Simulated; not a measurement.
## CoGe2 (space group Cmce, No. 64; non-magnetic; a cell from a computed database, its experimental status unchecked)

```cif
data_Co8Ge16
_chemical_formula_sum 'Co8 Ge16'
_space_group_name_H-M_alt 'Cmce'
_space_group_IT_number 64
_space_group_name_Hall '-C 2ac 2'
_cell_length_a 10.75689
_cell_length_b 5.59191
_cell_length_c 5.59015
_cell_angle_alpha 90.000
_cell_angle_beta 90.000
_cell_angle_gamma 90.000
loop_
_atom_site_label
_atom_site_type_symbol
_atom_site_symmetry_multiplicity
_atom_site_Wyckoff_symbol
_atom_site_fract_x
_atom_site_fract_y
_atom_site_fract_z
_atom_site_occupancy
Co1 Co 8 d 0.38325 0.00000 0.00000 1
Ge1 Ge 8 f 0.00000 0.15877 0.15857 1
Ge2 Ge 8 e 0.25000 0.25187 0.25000 1
```
(The calculation used a cell of 12 atoms; values per cell refer to that cell.)

The values are results of PBEsol (plane waves to 420 eV, PAW, scalar-relativistic without spin-orbit coupling), not measurements. k-mesh 8×8×7 (Γ-centred); smearing 0.05 eV (Fermi–Dirac).

| Quantity | Value |
|---|---|
| Volume per atom | 14.01 Å³ |
| Density | 8.07 g/cm³ |
| Band gap | zero |
| Total energy | -4533.565 eV/atom (σ→0; compares only within this code and set-up) |

Whether these cells are dynamically stable was not tested. Starting moments died away, wholly or in part, for the base; another magnetic solution may exist. The final runs are not spin-polarised.

The program is a code for electronic structure.
